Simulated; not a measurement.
Start from SiS2 (space group Ibam, No. 72; a = 6.3659 Å, b = 11.1133 Å, c = 5.5925 Å; made of chains). Axes: x, y, z lie along a, b, c of the conventional cell.

Calculations: unnamed code, PBE, PAW, cutoff 420 eV, no SOC.

Modification: every lattice vector is shortened by 0.92 %; the atoms relax in the strained cell.

Task: Predict the stress tensor and what it implies for the stiffness.

Result: Stress of the strained cell less that of the base (GPa, compression positive):
```
   0.03    0.00    0.00
   0.00    0.03    0.00
   0.00    0.00    0.91
```

Then B = −ΔP/(ΔV/V₀) with ΔV/V₀ = -0.0273 gives secant stiffness values (nonlinear terms included at this strain): B (at held cell shape, above the free-shape value) ≈ 12 GPa.

No phonon test of stability was made. No dispersion term is included, so the chains sit much too far apart (the relaxation started from a = 5.614 Å, b = 9.583 Å and swelled to the cell above), and the stiffness across them comes out too low.
